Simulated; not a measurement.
This concerns the energy of the reaction as written. Reaction: C (graphite) + 2 Zr (hcp) → cell A. The sign is products less reactants.

Cell A: a sheet of composition Zr2C laid out as a (111) plane of ZrC (rock salt, Fm-3m), 3 atoms, hexagonal cell of 3.30 Å (9.5 Å²), symmetry P-3m1, 2.5 Å thick under 16 Å of vacuum, in-plane vectors held at the crystal's; planes from bottom to top: Zr | C | Zr; all atoms within 0.5 Å of the crystal's sites, so no reconstruction; a model cell; spin state with PBE: run without spin, k-point mesh 10×10×1.
```yaml
crystal:
  lattice:
    - [3.30446, 0.00000, 0.00000]
    - [-1.65223, 2.86175, 0.00000]
    - [0.00000, 0.00000, 18.69808]
  atoms:
    - { symbol: Zr, position: [0.33333, 0.66667, 0.56695] }
    - { symbol: C, position: [0.00000, 0.00000, 0.50000] }
    - { symbol: Zr, position: [0.66667, 0.33333, 0.43305] }
```

Reference: C (graphite, P6₃/mmc), 4 atoms in the cell, k-point mesh 18×18×6 on the run's own vectors. Conventional cell: a = 2.465 Å, b = 2.465 Å, c = 6.742 Å, α = 90.00°, β = 90.00°, γ = 120.00°.

Reference: Zr (hcp, P6₃/mmc), 2 atoms in the cell, k-point mesh 24×24×12 on the run's own vectors. Conventional cell: a = b = 3.1825 Å, c = 5.1202 Å, α = β = 90.00°, γ = 120.00°.

All numbers come from an electronic-structure code, plane waves with PAW, the program's default PAW set, cutoff 420 eV, 500 eV for r2SCAN. The structures are at rest with PBE+D3(BJ), within the held lattices; other levels are single points on them. Neutral cells; Fermi-Dirac smearing of at most 0.10 eV in the solids, energies taken to zero width. The lattices are those relaxed with PBE+D3(BJ) or held as stated, so at other levels the solids can be strained, which adds to the spread. A dispersion term (D3(BJ), or D4 for r2SCAN) was computed beside these levels and is taken off wherever the name lacks it. Nuclei at rest; no vibrational terms. Cell A has symmetry P-3m1 and got no random move, so less symmetric positions, which may lie lower, weren't tried.

Levels: PBE, PBE+D3(BJ), PBEsol, RPBE, r2SCAN, r2SCAN+D4.

**Question.** Is the change downhill or uphill at each level?

**Answer.** downhill: PBE (-0.15), PBEsol (-0.10), RPBE (-0.24), r2SCAN (-0.23), r2SCAN+D4 (-0.15); uphill: PBE+D3(BJ) (0.34) (values in eV; within 0.05 eV of zero counts as too close to call). The levels span 0.58 eV, from RPBE (-0.24) to PBE+D3(BJ) (0.34). They disagree on the sign.
